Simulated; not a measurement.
Consider the following.

End structure of monolayer 1H MoTe2 under +6 % biaxial strain:

```xyz
3
Lattice="3.7684 0.0000 0.0000 -1.8842 3.2636 0.0000 0.0000 0.0000 23.0000" Properties=species:S:1:pos:R:3 pbc="T T T"
Mo     0.0000     2.1757    11.5000
Te     1.8842     1.0879    13.2365
Te     1.8842     1.0879     9.7635
```

Set-up: 3 atoms; mesh 6x6x1; 0.025 eV smearing; dipole correction on; single point; on the structure that PBE left under its start's symmetry; no spin, no spin-orbit, no U.

Question: Predict the highest filled level below the top vacuum level from HSE06, at the PBE geometry.

Answer: 5.42 eV

Question: Predict the gap of the slab on its k-mesh from HSE06, at the PBE geometry.

Answer: 0.94 eV
